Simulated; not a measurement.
Unnamed-code run on AlNi (Cmm2, 2 atoms in the cell): self-consistent single point.

Computed with PBEsol, default PAW files made with PBE (plane waves; the unnamed code).

```
AlNi
1.0
    1.93288    -1.94733     0.00000
    1.93288     1.94733     0.00000
    0.00000     0.00000     3.09013
Al Ni
1 1
Direct
  0.00000   0.00000   0.01618
  0.50000   0.50000   0.50000
```

Reference input (self-consistent single point, DFT, PBEsol, plane waves, default PAW files made with PBE): basis.ecutwfc = 420 eV; kpoints.mp_grid.grid = 12 12 11; hamiltonian.xc = pbesol; hamiltonian.pseudopotentials = {kind: paw} (the program's default PAW files); scf.occupations.method = gaussian; scf.occupations.width = 0.1 eV. This run's input differs from it in these lines:

Unnamed-code input:
```diff
@@ -12,3 +12,4 @@
   mp_grid:
-    grid: [12, 12, 11]
+    grid: [8, 8, 7]
+    shift: [0.5, 0.5, 0.5]
 hamiltonian:
```

Output (repeated stretches shortened):

```
SCF iter   1: F=—  HF=-6330.820010 eV  |F-HF|=—  |Δ(HF+E_count)|=         —  Δρ=1.90e-2  dr2=4.81e-2  ethr=1.77e-3  ⟨swp⟩=4.7  Hψ=5490  notcnv=0
all-band conjugate gradients solve this SCF's bands
preconditioner: auto → none
SCF iter   2: F=—  HF=-6330.813605 eV  |F-HF|=—  |Δ(HF+E_count)|=   6.41e-3  Δρ=3.10e-3  dr2=1.60e-3  ethr=2.29e-4  ⟨swp⟩=2.0  Hψ=2130  notcnv=0  defer=16
SCF iter   3: F=—  HF=-6330.813453 eV  |F-HF|=—  |Δ(HF+E_count)|=   1.52e-4  Δρ=1.07e-3  dr2=1.83e-4  ethr=7.61e-6  ⟨swp⟩=1.1  Hψ=1176  notcnv=0  defer=16
SCF iter   4: F=—  HF=-6330.813437 eV  |F-HF|=—  |Δ(HF+E_count)|=   1.54e-5  Δρ=4.96e-5  dr2=2.21e-7  ethr=8.73e-7  ⟨swp⟩=1.2  Hψ=1226  notcnv=0  defer=16
SCF iter   5: F=—  HF=-6330.813475 eV  |F-HF|=—  |Δ(HF+E_count)|=   3.74e-5  Δρ=1.07e-5  dr2=3.20e-8  ethr=1.05e-9  ⟨swp⟩=2.1  Hψ=2000  notcnv=0  defer=16
SCF iter   6: F=-6330.813475 eV  HF=-6330.813475 eV  |F-HF|=3.24e-9  |Δ(HF+E_count)|=   3.04e-9  Δρ=3.13e-6  dr2=4.21e-9  ethr=1.52e-10  ⟨swp⟩=3.5  Hψ=4444  notcnv=0
SCF 1 converged in 6 iterations: F = -6330.813475 eV  dr2 = 4.21e-9
Free energy (F): -6330.813475 eV
Internal energy: -6330.808306 eV  (E = F + TS)
E sigma→0 (E₀):  -6330.810891 eV
Entropy (-TS):   -0.005168 eV (-2.584 meV/atom)
Fermi energy:    14.274288 eV
--- Forces (eV/Å), atoms counted from 1 ---
  atom   1  Al     0.00000000     0.00000000    -0.32390382
  atom   2  Ni     0.00000000     0.00000000     0.32387338
--- Stress (GPa, compression-positive) ---
        5.724912       0.000000       0.000000
        0.000000       4.510434       0.000000
        0.000000       0.000000      -4.033867
  P = ⅓ Tr σ = 2.0672 GPa (20.672 kbar)
  The stress holds the Pulay correction. Without it, at fixed plane waves, as pw.x and ABINIT print it: P = 2.0087 GPa
```

The run converged in 6 iterations. Against the reference run the free energy hardly moves (within 1 meV/atom), the pressure goes from 2.19 to 2.07 GPa and the largest force moves little (0.333 to 0.324 eV/Å).

The starting cell comes from a database of computed structures (which also holds hypothetical and non-ambient phases and stackings), without a prior relaxation at this level. Its lattice was rescaled by up to half a per cent. One atom was moved a little off its site on purpose. Spin polarisation is off. The unnamed code's pressure includes its estimate of the finite-basis (Pulay) stress.
